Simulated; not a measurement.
A structure of Y-slab on PtS2 (a run towards one local minimum of the spacing) (PtS2 octahedral (1T); facing atoms over hollows or bridges; layers strained to one cell) off equilibrium:

```yaml
crystal:
  lattice:
    - [3.54132, 0.00000, 0.00000]
    - [-1.77066, 3.06688, 0.00000]
    - [0.00000, 0.00000, 31.79000]
  atoms:
    - { symbol: S, position: [0.66667, 0.33333, 0.28311] }
    - { symbol: Pt, position: [0.00000, 0.00000, 0.32180] }
    - { symbol: S, position: [0.33333, 0.66667, 0.36049] }
    - { symbol: Y, position: [0.00000, 0.00000, 0.45171] }
    - { symbol: Y, position: [0.66667, 0.33333, 0.54011] }
    - { symbol: Y, position: [0.00000, 0.00000, 0.62850] }
    - { symbol: Y, position: [0.66667, 0.33333, 0.71689] }
```

These are PBE+D3(BJ) (plane waves to 420 eV, PAW) values and carry that method's errors. Scalar-relativistic, without spin–orbit coupling. Its k-point mesh 15×15×1, Fermi–Dirac width 0.05 eV. A dipole correction is on.

Q: What forces act on the atoms (eV/Å, in the order given)?

A: 
| atom | Fx | Fy | Fz |
|---|---|---|---|
| S1 | 0.000 | 0.000 | -0.333 |
| Pt2 | 0.000 | 0.000 | -0.034 |
| S3 | 0.000 | 0.000 | 1.351 |
| Y4 | 0.000 | 0.000 | -0.921 |
| Y5 | 0.000 | 0.000 | -0.195 |
| Y6 | 0.000 | 0.000 | 0.157 |
| Y7 | 0.000 | 0.000 | -0.024 |
